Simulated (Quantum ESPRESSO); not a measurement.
A self-consistent single point of Sb2C3N6 (R-3c, 22 atoms in the cell) with Quantum ESPRESSO.

Level of theory: RPBE-D3(0), GBRV 1.5 ultrasoft (PBE) pseudopotentials (plane waves; Quantum ESPRESSO 7.5).

```
Sb2(CN2)3
1.0
    3.44010     1.98615     9.68383
   -3.44010     1.98615     9.68383
    0.00000    -3.97229     9.68383
Sb C N
4 6 12
Direct
  0.83509   0.83509   0.83509
  0.16491   0.16491   0.16491
  0.66491   0.66491   0.66491
  0.33509   0.33509   0.33509
  0.99477   0.50523   0.25000
  0.00523   0.49477   0.75000
  0.25000   0.99477   0.50523
  0.75000   0.00523   0.49477
  0.50523   0.25000   0.99477
  0.49477   0.75000   0.00523
  0.97180   0.48947   0.16418
  0.02820   0.51053   0.83582
  0.16418   0.97180   0.48947
  0.83582   0.02820   0.51053
  0.48947   0.16418   0.97180
  0.51053   0.83582   0.02820
  0.33582   0.01053   0.52820
  0.66418   0.98947   0.47180
  0.01053   0.52820   0.33582
  0.98947   0.47180   0.66418
  0.52820   0.33582   0.01053
  0.47180   0.66418   0.98947
```

Reference input (self-consistent single point, DFT, PBEsol, plane waves, GBRV 1.5 ultrasoft (PBESOL) pseudopotentials): ecutwfc = 40 Ry; ecutrho = 200 Ry; occupations = smearing; smearing = fermi-dirac; degauss = 0.000734986 Ry; potentials = {Sb: sb_pbesol_v1.4.uspp.F.UPF, C: c_pbesol_v1.2.uspp.F.UPF, N: n_pbesol_v1.2.uspp.F.UPF}; K_POINTS = automatic 4 4 4 0 0 0; conv_thr = 1e-11 Ry; mixing_beta = 0.4. This run's input differs from it in these lines:

```diff
@@ -18,2 +18,6 @@
     degauss = 0.000734986
+    input_dft = 'rpbe'
+    vdw_corr = 'grimme-d3'
+    dftd3_version = 3
+    dftd3_threebody = .false.
 /
@@ -24,5 +28,5 @@
 ATOMIC_SPECIES
-Sb   121.7600  sb_pbesol_v1.4.uspp.F.UPF
-C     12.0110  c_pbesol_v1.2.uspp.F.UPF
-N     14.0070  n_pbesol_v1.2.uspp.F.UPF
+Sb   121.7600  sb_pbe_v1.4.uspp.F.UPF
+C     12.0110  c_pbe_v1.2.uspp.F.UPF
+N     14.0070  n_pbe_v1.2.uspp.F.UPF
 CELL_PARAMETERS alat
```

Output, abridged:

```
     Self-consistent Calculation

     iteration #  1     ecut=    40.00 Ry     beta= 0.40

     total energy              =   -1049.88687971 Ry
     estimated scf accuracy    <       4.52180628 Ry

     iteration #  2     ecut=    40.00 Ry     beta= 0.40

     total energy              =   -1050.76969996 Ry
     estimated scf accuracy    <       0.28242517 Ry

     iteration #  3     ecut=    40.00 Ry     beta= 0.40

     total energy              =   -1050.79438626 Ry
     estimated scf accuracy    <       0.06333306 Ry

   [... 8 blocks of this kind left out ...]

     iteration # 12     ecut=    40.00 Ry     beta= 0.40

     total energy              =   -1050.79625326 Ry
     estimated scf accuracy    <          7.5E-11 Ry

     iteration # 13     ecut=    40.00 Ry     beta= 0.40
     End of self-consistent calculation

     the Fermi energy is     5.2988 ev

!    total energy              =   -1050.79625326 Ry
     estimated scf accuracy    <          6.1E-12 Ry
     smearing contrib. (-TS)   =       0.00000000 Ry
     internal energy E=F+TS    =   -1050.79625326 Ry

     DFT-D3 Dispersion         =      -0.22369703 Ry

     convergence has been achieved in  13 iterations

     Forces acting on atoms (cartesian axes, Ry/au):

     atom    1 type  1   force =     0.00000000   -0.00000000    0.00277777
     atom    2 type  1   force =     0.00000000   -0.00000000   -0.00277777
     atom    3 type  1   force =     0.00000000    0.00000000   -0.00277777
     atom    4 type  1   force =     0.00000000    0.00000000    0.00277777
     atom    5 type  2   force =    -0.00150418    0.00000000    0.00000000
   [... lines left out ...]

     Total force =     0.045600     Total SCF correction =     0.000005

          total   stress  (Ry/bohr**3)                   (kbar)     P=        5.64
   0.00005864   0.00000000   0.00000000            8.63        0.00        0.00
  -0.00000000   0.00005864   0.00000000           -0.00        8.63        0.00
   0.00000000   0.00000000  -0.00000221            0.00        0.00       -0.32

   JOB DONE.
```

The run converged in 13 iterations. Against the reference run the pressure goes from -1.99 to 0.56 GPa, the largest force goes from 0.164 to 0.335 eV/Å and the gap on the mesh goes from 2.004 to 2.111 eV.

The starting cell comes from a database of computed structures (which also holds hypothetical and non-ambient phases and stackings), without a prior relaxation at this level. Spin-orbit coupling is off.

Cost on one core of a shared machine: roughly 20 min.
